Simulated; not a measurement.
Cell of InSe on InSe (facing atoms over hollows or bridges), atoms relaxed in a fixed cell:

```
CELL_PARAMETERS angstrom
      4.02908     0.00000     0.00000
     -2.01454     3.48929     0.00000
      0.00000     0.00000    31.86000
ATOMIC_POSITIONS crystal
  Se 0.66667 0.33333 0.26694
  In 0.33333 0.66667 0.30789
  In 0.33333 0.66667 0.39645
  Se 0.66667 0.33333 0.43740
  Se 0.33333 0.66667 0.56260
  In 0.66667 0.33333 0.60355
  In 0.66667 0.33333 0.69211
  Se 0.33333 0.66667 0.73306
```

Computed with PBE (plane waves to 420 eV, PAW). The relaxation had no dispersion term, so the gap between the layers is too wide. No spin–orbit coupling. Its k-point mesh 9×9×1, Fermi–Dirac width 0.01 eV. A dipole correction is on.

**Question.** Give the plane-averaged electrostatic potential energy of an electron along the normal (the smooth PAW potential), about its mean over the cell, from 5 Å under the lowest atom to 5 Å over the highest.

**Answer.** (z (Å), V (eV)): (3.540, 3.86); (3.983, 3.86); (4.425, 3.86); (4.868, 3.86); (5.163, 3.86); (5.605, 3.86); (6.048, 3.84); (6.490, 3.76); (6.933, 3.50); (7.375, 2.52); (7.670, 0.46); (8.113, -2.71); (8.555, -4.18); (8.998, -6.63); (9.440, -8.38); (9.883, -8.42); (10.325, -5.48); (10.620, -2.02); (11.063, 0.84); (11.505, 0.44); (11.948, -3.53); (12.390, -7.76); (12.833, -8.57); (13.128, -8.24); (13.570, -5.68); (14.013, -3.76); (14.455, -2.12); (14.898, 1.58); (15.340, 3.26); (15.783, 3.65); (16.078, 3.65); (16.520, 3.26); (16.963, 1.58); (17.405, -2.12); (17.848, -3.76); (18.290, -5.68); (18.733, -8.24); (19.028, -8.57); (19.470, -7.76); (19.913, -3.53); (20.355, 0.44); (20.798, 0.84); (21.240, -2.02); (21.535, -5.48); (21.978, -8.41); (22.420, -8.38); (22.863, -6.63); (23.305, -4.18); (23.748, -2.71); (24.190, 0.46); (24.485, 2.52); (24.928, 3.50); (25.370, 3.77); (25.813, 3.84); (26.255, 3.86); (26.698, 3.86); (26.993, 3.87); (27.435, 3.87); (27.878, 3.87); (28.320, 3.87)
